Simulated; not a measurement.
## Smallest direct gap on the k points sampled of cubic perovskite CsPbI3 (cubic high-temperature phase) at several levels of theory

No measured value is used here.

```json
[
 {"level (code)": "LDA+SOC", "value (eV)": "0.03"},
 {"level (code)": "BLYP", "value (eV)": "1.42"},
 {"level (code)": "PBE+SOC", "value (eV)": "___"},
 {"level (code)": "PBEsol+SOC", "value (eV)": "0.01"},
 {"level (code)": "RPBE", "value (eV)": "___"},
 {"level (code)": "r²SCAN+SOC", "value (eV)": "0.33"},
 {"level (code)": "B3LYP (VWN-RPA form)", "value (eV)": "2.28"},
 {"level (code)": "HSE06+SOC", "value (eV)": "___"},
 {"level (code)": "PBE0", "value (eV)": "2.41"},
 {"level (code)": "r²SCAN0", "value (eV)": "___"},
 {"level (code)": "Hartree–Fock", "value (eV)": "6.34"},
 {"level (code)": "G0W0@PBEsol", "value (eV)": "2.20"}
]
```

### Question
Complete the blanks.

### Answer

- PBE+SOC, value (eV): 0.08
- RPBE, value (eV): 1.40
- HSE06+SOC, value (eV): 0.44
- r²SCAN0, value (eV): 2.63

Computed values are for a static lattice. Levels without +SOC have no spin–orbit coupling; where heavier elements are present it shifts gaps, mostly down, and can invert bands.  G0W0@PBEsol: filled d or f shells below the valence bands can shift G0W0 gaps through exchange with them, which wasn't tested here. Values are at the measured cell. Cutoffs and k meshes differ between the levels. The program's density-functional and Hartree–Fock values are scalar-relativistic unless marked +SOC, with PAW data made under PBE.
